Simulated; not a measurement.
## Input and output of a self-consistent single point for a (100) slab of SiC (cut from a parent of space group no. 186; 16 atoms in the cell)

Method of the run: LDA (PW92), PAW files made with PBE (plane waves).

The input file:

Input:
```yaml
crystal:
  lattice:
    - [3.07351000, 0.00000000, 0.00000000]
    - [0.00000000, 5.04525000, 0.00000000]
    - [0.00000000, 0.00000000, 23.75970000]
  atoms:
    - { symbol: Si, position: [0.23426100, 0.50827900, 0.37042100] }
    - { symbol: Si, position: [0.24406700, 1.00955000, 0.29603600] }
    - { symbol: Si, position: [0.75223100, 0.49915200, 0.48298600] }
    - { symbol: Si, position: [0.75530600, 0.99379600, 0.40724000] }
    - { symbol: Si, position: [0.25672600, 0.49891300, 0.59158400] }
    - { symbol: Si, position: [0.25157600, 0.98518200, 0.51557200] }
    - { symbol: Si, position: [0.74369900, 0.50458000, 0.70597000] }
    - { symbol: Si, position: [0.76025100, 1.00818600, 0.62758000] }
    - { symbol: C, position: [0.23667500, 0.88870000, 0.36798200] }
    - { symbol: C, position: [0.24655000, 0.36683100, 0.29603000] }
    - { symbol: C, position: [0.74878900, 0.88108800, 0.48313500] }
    - { symbol: C, position: [0.77216600, 0.37243000, 0.40740100] }
    - { symbol: C, position: [0.24728000, 0.88233500, 0.59228700] }
    - { symbol: C, position: [0.24399000, 0.38087200, 0.51924000] }
    - { symbol: C, position: [0.75138900, 0.85410100, 0.70463200] }
    - { symbol: C, position: [0.75504300, 0.36600500, 0.63192500] }
basis:
  ecutwfc: 420.0
kpoints:
  mp_grid: { grid: [7, 5, 1] }
hamiltonian:
  xc: lda
  pseudopotentials: { paw: { folder: ./paw }, kind: paw }
efield:
  axis: 3
  dipole_correction: true
scf:
  occupations: { method: cold, width: 0.05 }
output:
  forces: true
  eigenvalues: true
```

Log, with long lists cut:

```
WARN dft: RAYON_NUM_THREADS=1 ignored (pool sized by the plan → 1); use --threads N
Pseudopotentials: kind: paw
Pseudopotential: Si, paw, valence charge 4
Pseudopotential: C, paw, valence charge 4
Crystal: 16 atoms, lattice volume = 368.433 Å³
Basis set: ecut = 420 eV, 7177 PW (Γ)
Bands: 48, of which v1, the nominal top of the filled ones, is band 32 counted from 1 (31 counted from 0)
Symmetry: 1 space group operations
Space group: P1 (ITA 1), of the structure as read, at distance tolerance 7.2e-5 Å
k-points: 18 of 35 (time reversal used)
PAW frozen core: Si, regenerated for the run's functional, and the local potential with it
PAW frozen core: C, regenerated for the run's functional, and the local potential with it
Initial density: superposition of atomic densities (neutral atoms: chi_scale 0, normalization atom)
Initial wavefunctions: pseudopotential atomic-orbital guess
Eigensolver: davidson
Functional: x = slater, c = lda
SCF iter   1: F=—  HF=-6819.999822 eV  |F-HF|=—  |Δ(HF+E_count)|=         —  Δρ=1.01e-1  dr2=5.46e1  ethr=3.10e-3  p=0.000 e·Å  D=4.65e-9 V/Å  ΔV_dip=-0.00 eV  dr2_dipole=4.93e-2  V_vac-E_F(+/−)=7.83/7.83 eV  ⟨swp⟩=8.9  Hψ=5257  notcnv=0  defer=93
all-band conjugate gradients solve this SCF's bands
efield: sawtooth ramp at fractional position 0.9510 (placed from the atoms, in the widest stretch of the axis that holds none …
preconditioner: auto → Resta (q_TF=auto, 2.038 Å⁻¹)
SCF iter   2: F=—  HF=-6807.347965 eV  |F-HF|=—  |Δ(HF+E_count)|=    1.27e1  S|Δr|=   3.39e-4  Δρ=4.72e-2  dr2=3.83e1  ethr=3.10e-3  p=-0.079 e·Å  D=-3.88e-2 V/Å  ΔV_dip=0.92 eV  dr2_dipole=2.18e1  V_vac-E_F(+/−)=6.22/5.29 eV  ⟨swp⟩=4.8  Hψ=2512  [...]
   [... lines left out ...]
SCF iter  11: F=—  HF=-6804.923520 eV  |F-HF|=—  |Δ(HF+E_count)|=   3.83e-5  S|Δr|=    0.00e0  Δρ=3.77e-5  dr2=1.62e-5  ethr=1.37e-7  p=0.006 e·Å  D=2.96e-3 V/Å  ΔV_dip=-0.07 eV  dr2_dipole=1.88e-6  V_vac-E_F(+/−)=5.99/6.06 eV  ⟨swp⟩=2.5  Hψ=1250  [...]
SCF iter  12: F=—  HF=-6804.923520 eV  |F-HF|=—  |Δ(HF+E_count)|=   3.93e-7  S|Δr|=    0.00e0  Δρ=1.75e-5  dr2=2.53e-6  ethr=2.53e-8  p=0.006 e·Å  D=2.96e-3 V/Å  ΔV_dip=-0.07 eV  dr2_dipole=2.24e-9  V_vac-E_F(+/−)=5.99/6.06 eV  ⟨swp⟩=2.3  Hψ=1195  [...]
SCF iter  13: F=—  HF=-6804.923520 eV  |F-HF|=—  |Δ(HF+E_count)|=   4.82e-7  S|Δr|=    0.00e0  Δρ=7.69e-6  dr2=4.94e-7  ethr=3.96e-9  p=0.006 e·Å  D=2.97e-3 V/Å  ΔV_dip=-0.07 eV  dr2_dipole=3.23e-8  V_vac-E_F(+/−)=5.99/6.06 eV  ⟨swp⟩=2.3  Hψ=1197  [...]
SCF iter  14: F=-6804.923520 eV  HF=-6804.923520 eV  |F-HF|=6.56e-8  |Δ(HF+E_count)|=   7.52e-8  S|Δr|=    0.00e0  Δρ=3.30e-6  dr2=9.84e-8  ethr=1.56e-10  p=0.006 e·Å  D=2.97e-3 V/Å  ΔV_dip=-0.07 eV  dr2_dipole=1.16e-8  V_vac-E_F(+/−)=5.99/6.06 eV  [...]
SCF 1 converged in 14 iterations: F = -6804.923520 eV  dr2 = 9.84e-8
SCF converged after 14 iterations
Stability not checked (fill_not_monotonic)
Free energy (F): -6804.923520 eV
Harris-Foulkes:  -6804.923520 eV  (|F-HF|=6.56e-8)
Internal energy: -6804.920592 eV  (E = F + TS)
E sigma→0 (E₀):  -6804.922544 eV
Entropy (-TS):   -0.002928 eV (-0.183 meV/atom)
Fermi energy:    1.306118 eV
Dipole field:    D = 0.002861 V/Å  (p = 0.005825 e·Å, saw-weighted, corrected)
Work function:   Φ+ = 5.9881 eV   Φ− = 6.0561 eV
Levels:          The Fermi level and band energies are counted from a zero that moves with the ramp; work functions are not
--- Per-component energies (eV) ---
  E_band       = -327.524427
  E_kinetic    = 1036.985822
  E_local      = -28916.131832  (includes V_loc(G=0)·N_el)
  E_nonlocal   = 381.974966
  E_hartree    = 14052.267397
  E_xc         = -826.001647
  E_vxc        = -852.406425  (∫ρ·V_xc dr)
  E_paw        = -4617.744605  (= ΣΔE_a)
  E_vpaw       = -82.461219  (= ΣTr[D̂ρ^β])
  E_aug_tail   = 0.000383  (compensation charges beyond the density's cutoff)
  E_efield     = 0.000008  (sawtooth field / dipole correction)
  E_vefield    = 0.004361  (∫n·V_field dr)
  E_ewald      = 12082.551609
  E_core_change = 1.177306  (= ΣΔE_core)
  E_smearing   = -0.002928  (= −TS)
  E_closure    = 0.000000  (closes the sum)
  Σ components = -6804.923520   (vs F -6804.923520, Δ=0.00e0)
--- Forces (eV/Å), atoms counted from 1 ---
  atom   1  Si     1.67601570    -0.50658163    -1.41194477
  atom   2  Si     0.01763323     0.60293931    -1.09517096
  atom   3  Si    -0.35092671    -0.08331000    -0.89151484
  atom   4  Si    -0.84806045     1.38033753    -0.41792846
  atom   5  Si    -0.18160793     0.46901691     2.04725052
  atom   6  Si    -0.28003381     2.19288453     2.32651382
  atom   7  Si     0.04229519    -0.58890058    -0.23833368
  atom   8  Si    -0.75167864    -1.51704321     2.08650467
   [... lines left out ...]
  atom  12  C     -1.92387490     0.43090703     0.93256302
  atom  13  C      0.79262875    -0.99324895    -0.88447967
  atom  14  C      0.60219731    -1.12162936    -0.64912699
  atom  15  C      0.03816368     1.25406233    -1.41778130
  atom  16  C      0.02111018     1.37238429    -1.11131598
  max |Σ_I F_I| component: 1.29e-4 eV/Å
--- Band table (eV; the first three rows and the last of 18) ---
  k-point 0: bands = ["-15.0293", "-13.9924", "-12.9691", "-11.4936", "-10.7626", "-10.5700", "-9.7524", "-9.5725", "-8.0879", "-7.3194", "-7.0192", "-6.2320", "-5.6361", "-4.9927", "-4.4608", "-3.2988", "-3.1532", "-3.0650", "-2.7168", "-2.0508", [...]
  k-point 1: bands = ["-14.8391", "-13.8069", "-12.8066", "-12.1752", "-11.2265", "-10.8182", "-9.9611", "-9.6788", "-7.1566", "-6.9481", "-6.8038", "-6.3305", "-5.6992", "-4.5915", "-4.3993", "-3.4659", "-3.0213", "-2.7569", "-2.1661", "-1.9406", [...]
  k-point 2: bands = ["-14.2925", "-13.3949", "-13.1709", "-12.4110", "-12.1571", "-11.4335", "-9.9406", "-9.6972", "-7.3720", "-7.1348", "-5.8122", "-5.2759", "-5.0114", "-4.5978", "-3.3678", "-3.0882", "-2.9252", "-2.7112", "-2.5989", "-1.8603", [...]
  k-point 17: bands = ["-12.6169", "-11.8268", "-11.3154", "-11.0063", "-10.3946", "-10.0653", "-9.0153", "-8.8647", "-7.7943", "-7.6326", "-6.6633", "-6.6283", "-6.1194", "-5.7163", "-4.9590", "-4.6149", "-4.3305", "-4.1368", "-3.9072", "-3.7482", [...]
```

The run converged in 14 iterations.

The starting cell comes from a database of computed structures (which also holds hypothetical and non-ambient phases and stackings), without a prior relaxation at this level. The slab is cut from that crystal, and its faces are unrelaxed. Its atoms were displaced at random. Spin polarisation is off, though cut faces can carry moments; the slab shows no gap. Forces in this geometry exceed 1 eV/Å.
